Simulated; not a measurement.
Response to strain in TiN

Consider TiN in the rock salt structure (space group Fm-3m, No. 225; a = 4.247 Å; relaxed with 0.1 eV smearing). Axes: x, y, z lie along the cube axes.

Strains are applied to the cell and any free atomic positions relax; under biaxial strain the out-of-plane vector relaxes too.

Levels (PAW, earlier PAW set): PBE (420 eV, no spin-orbit coupling); r2SCAN (500 eV, no SOC).

The base cell above is that of PBE; each level relaxes its own structures.

Notes on the quantities. pressure: mean of the normal stresses, compression positive.

| case | pressure, PBE | pressure, r2SCAN |
|---|---|---|
| biaxial strain −0.64 %, plane normal [110], relaxed out of plane | 2.5 GPa | 2.7 GPa |
| isotropic strain −1.09 % | 9.7 GPa | 10.4 GPa |
| isotropic strain +4.15 % | -25.9 GPa | -27.8 GPa |
| uniaxial strain ε_xx = −0.34 % | 1.0 GPa | 1.0 GPa |
| strain tensor (xx, yy, zz, yz, xz, xy) = (+0.01, −1.08, −0.27, −1.64, −0.35, −0.10) % | 4.0 GPa | 4.2 GPa |

The two levels differ by at most about 1.9 GPa. They put the cases in the same order.

Whether these cells are dynamically stable was not tested. All final runs are without spin polarisation. An odd electron count without spin: TiN.
